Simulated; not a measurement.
Start of a relaxation of zinc blende InP, (001) cell, strained to GaP -2.0% (held in plane at the lattice of GaP strained by -2 %):

```yaml
crystal:
  lattice:
    - [3.81601, 0.00000, 0.00000]
    - [0.00000, 3.81601, 0.00000]
    - [0.00000, 0.00000, 6.34627]
  atoms:
    - { symbol: In, position: [0.00000, 0.00000, 0.00000] }
    - { symbol: P, position: [0.50000, 0.00000, 0.25000] }
    - { symbol: In, position: [0.50000, 0.50000, 0.50000] }
    - { symbol: P, position: [0.00000, 0.50000, 0.75000] }
```

Calculation: PBE (plane waves to 420 eV, PAW). Scalar-relativistic, without spin–orbit coupling. Its k-point mesh 8×8×5, Fermi–Dirac width 0.01 eV.

Held fixed: cell quantities a, b, angles; free forces relaxed under 0.01 eV/Å.

What does it relax into, and how much energy is released?

The energy falls by 0.036 eV, and the end has space group I-4m2, which the start had and the run cannot lower.

```yaml
crystal:
  lattice:
    - [3.81601, 0.00000, 0.00000]
    - [0.00000, 3.81601, 0.00000]
    - [0.00000, 0.00000, 6.52642]
  atoms:
    - { symbol: In, position: [0.00000, 0.00000, 0.00000] }
    - { symbol: P, position: [0.50000, 0.00000, 0.25000] }
    - { symbol: In, position: [0.50000, 0.50000, 0.50000] }
    - { symbol: P, position: [0.00000, 0.50000, 0.75000] }
```
